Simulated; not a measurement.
Structure of alpha cristobalite, F on a Si site (periodic cell): The frame is taken from a snapshot of dynamics held at 1250 K (mean kinetic temperature of the stretch 1228 K), run with the CHGNet potential and a short-range wall. The name is that of the starting crystal, which the dynamics can distort; the cell is held at a set size, which can lie a per cent or two off the relaxed lattice, and any defect was built in by hand and is neutral. The stretch lasted under a few ps.

```xyz
48
Lattice="10.1069 0.0000 0.0000 0.0000 10.1069 0.0000 0.0000 0.0000 7.0575" Properties=species:S:1:pos:R:3 pbc="T T T"
Si     3.4441     1.6664     5.2992
Si     1.5824     3.6280     1.9297
F      6.3202     3.5968     3.6466
Si     1.2488     1.2298     0.1263
O      2.6151     1.8446     6.7223
O      2.5514     2.7225     4.3567
O      3.1157     3.4441     2.6629
O      3.8603     4.8862     4.5457
O      1.1283     9.8755     0.4663
O     10.0772     1.5035     6.2371
O      1.0295     2.1003     1.5140
O      4.9445     2.9240     1.6433
Si     3.5755     6.2133     5.3824
Si     1.0787     8.6311     1.6787
Si     3.6418     8.8417     3.7188
Si     1.0780     6.0138     0.0166
O      1.9197     6.2339     5.6395
O      4.0186     7.6817     4.7642
O      2.2680     8.9548     2.8346
O      3.4132     0.1444     4.6230
O      1.4789     4.5710     0.5797
O      9.5405     6.1469     6.8191
O      1.1584     7.1131     1.2474
O      4.9916     8.8846     2.7267
Si     9.1070     1.2577     5.1161
Si     6.4570     3.7069     1.8166
Si     9.2906     3.8826     3.1890
Si     6.2339     1.6163     6.6713
O      7.4594     1.4250     5.5806
O      9.0754     2.2881     3.9188
O      8.2307     3.6343     2.0363
O      8.6433     4.7427     4.4484
O      5.8913     0.3769     0.6998
O      4.9816     1.9173     5.6656
O      6.9478     3.0439     0.3441
O      0.6011     4.3976     3.0093
Si     8.6374     6.0591     5.4439
Si     6.3411     9.2600     1.8841
Si     8.8017     8.7340     3.5743
Si     6.1231     6.4635     0.2466
O      7.1523     6.4049     6.0392
O      8.9224     7.2819     4.1126
O      7.2949     9.3350     3.2051
O      9.3451     9.8341     4.6443
O      6.1260     5.2992     1.4953
O      4.6651     6.0338     6.6098
O      6.6019     7.9149     0.9333
O      9.6794     8.9168     2.1838
```

Level of theory: PBE, scalar-relativistic without spin-orbit coupling (plane waves to 420 eV, PAW). Sampling: a 2×2×3 Γ-centred mesh; Fermi-Dirac width 0.01 eV; collinear spin, started from moments on atoms next to the defect (it ended at a net 3.0 μB; no other start was tried, so the spin state can be metastable).

Problem. What static pressure (without the ions' kinetic part) does the frame have on this sampling and cutoff?

Solution. -1.71 GPa

Problem. Which atoms bear the largest forces, and how large is the r.m.s. force component?

Solution. Si27 (8.44 eV/Å along [-0.74, -0.43, 0.52]), O9 (7.32 eV/Å along [0.12, -0.95, 0.30]), Si25 (6.03 eV/Å along [-0.90, -0.14, -0.41]), O10 (4.55 eV/Å along [0.66, 0.36, 0.66]), Si4 (4.51 eV/Å along [-0.52, 0.80, 0.31]), O42 (4.47 eV/Å along [-0.04, -0.74, 0.67]), O36 (4.18 eV/Å along [0.94, 0.13, -0.30]), O35 (3.88 eV/Å along [-0.74, -0.61, -0.29]). The r.m.s. component is 1.71 eV/Å.
